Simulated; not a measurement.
# Effect of ↑↓↑↓↓↑ start, q = (0, 0, 1/2), 8 atoms on AlNi3

Consider AlNi3 in the Cu3Au type structure (space group Pm-3m, No. 221; a = 3.526 Å; ferromagnetic).

It is then changed as follows: the moments start antiparallel in the pattern ↑↓↑↓↓↑ in a 8-atom cell (cell doubled with q = (0, 0, 1/2) in the reciprocal basis of the base), and the cell is relaxed again.

Computed with r2SCAN, no spin-orbit coupling. k-mesh 13×13×13 (Γ-centred); smearing 0.05 eV (Fermi–Dirac).

| quantity | base | changed | shift |
|---|---|---|---|
| volume per atom | 10.96 Å³ | 10.93 Å³ | -0.03 Å³ |
| shortest interatomic distance | 2.493 Å | 2.491 Å | -0.0027 Å |
| energy relative to the base (σ→0) | 0.00 eV/atom | +0.02 eV/atom | +0.02 eV/atom |
| band gap | zero | zero | – |
| magnetic state | ferromagnetic | non-magnetic | – |
| largest site moment | 0.36 μB | 0.00 μB | -0.36 μB |

Cost of the whole job for the changed cell (relaxation, final SCF and bands): roughly 23 core-minutes.

The magnetic state is the one reached from the starting moments; the real material's order can differ, and small cells can't hold many antiferromagnetic ones. No phonon test of stability was made. Starting moments died away, wholly or in part, for ↑↓↑↓↓↑ start, q = (0, 0, 1/2), 8 atoms; another magnetic solution may exist. Spin-polarised in the final run: base; the other runs are not.
